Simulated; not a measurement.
The parent structure is Pt in the fcc (Cu type) structure (space group Fm-3m, No. 225; a = 3.9721 Å; relaxed with 0.1 eV smearing). Axes: x, y, z lie along the cube axes.

Level of theory: PBE (PAW, scalar-relativistic without spin-orbit coupling).

One thing is altered: biaxial strain +2.50 %, plane normal [111], relaxed out of plane (Cartesian); in-plane vectors clamped, the third vector and the atoms free.

Question: What does the calculation give for the ratio −ε⊥/ε∥ after the change?

Answer: The ratio −ε⊥/ε∥ comes out as 1.08.

Question: Predict the new in-plane stress.

Answer: The mean in-plane stress (compression positive) comes out as -6.7 GPa.

Question: Predict the new energy relative to the base.

Answer: The energy rises by 17 meV/atom.

No phonon test of stability was made. The final runs are not spin-polarised. Pt lies near a magnetic instability that expansion can trigger; it was not tested.
